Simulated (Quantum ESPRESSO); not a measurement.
Density of states of SiO2 (Im-3m, 18 atoms in the cell).

```
SiO2
1.0
   -4.44459     4.44459     4.44459
    4.44459    -4.44459     4.44459
    4.44459     4.44459    -4.44459
Si O
6 12
Direct
  0.50000   0.25000   0.75000
  0.50000   0.75000   0.25000
  0.25000   0.50000   0.75000
  0.75000   0.50000   0.25000
  0.75000   0.25000   0.50000
  0.25000   0.75000   0.50000
  0.35252   0.00000   0.64748
  0.64748   0.00000   0.35252
  0.00000   0.35252   0.64748
  0.00000   0.64748   0.35252
  0.35252   0.70504   0.35252
  0.64748   0.29496   0.64748
  0.70504   0.35252   0.35252
  0.29496   0.64748   0.64748
  0.64748   0.35252   0.00000
  0.35252   0.64748   0.00000
  0.35252   0.35252   0.70504
  0.64748   0.64748   0.29496
```

Method: LDA (PZ), GBRV 1.5 ultrasoft (LDA) pseudopotentials (plane waves; Quantum ESPRESSO 7.5).

SCF settings: ecutwfc = 40 Ry; ecutrho = 200 Ry; occupations = smearing; smearing = fd; degauss = 0.0036749 Ry; potentials = {Si: si_lda_v1.uspp.F.UPF, O: o_lda_v1.2.uspp.F.UPF}; K_POINTS = automatic 2 2 2 0 0 0; conv_thr = 1e-10 Ry; mixing_beta = 0.3. Keys of the DOS step: nscf.calculation = nscf; nscf.verbosity = high; nscf.nbnd = 63; nscf.startingwfc = random; nscf.diago_thr_init = 1e-06; nscf.diagonalization = cg; nscf.K_POINTS = automatic 6 6 6 0 0 0; dos.x.fildos = dos.dat; dos.x.Emin = -15 eV; dos.x.Emax = 30 eV; dos.x.DeltaE = 0.05 eV; dos.x.ngauss = 0; dos.x.degauss = 0.00147 Ry.

The starting cell comes from a database of computed structures (which also holds hypothetical and non-ambient phases and stackings), without a prior relaxation at this level. Its lattice was rescaled by a random factor within 2.5 % of one.

Total DOS (both spins), as means of the tabulated values in each energy bin; the zero is the program's Fermi level or highest filled level, and the curve is cut to this window:

(E (eV), states/eV/cell): (-7.80, 0.00); (-7.40, 0.04); (-7.00, 5.99); (-6.60, 12.7); (-6.20, 17.2); (-5.80, 19.9); (-5.40, 15.1); (-5.00, 7.29); (-4.60, 16.4); (-4.20, 15.5); (-3.80, 9.36); (-3.40, 1.40); (-3.00, 0.00); (-2.60, 0.00); (-2.20, 0.00); (-1.80, 0.00); (-1.40, 0.00); (-1.00, 0.00); (-0.60, 0.00); (-0.20, 0.00); (0.20, 0.00); (0.60, 0.00); (1.00, 0.00); (1.40, 0.00); (1.80, 0.00); (2.20, 0.06); (2.60, 1.23); (3.00, 3.52); (3.40, 1.92); (3.80, 2.11); (4.20, 3.16); (4.60, 2.72); (5.00, 5.76); (5.40, 11.2); (5.80, 8.44)

The gap on the 6 6 6 mesh of the DOS step is 5.55 eV.
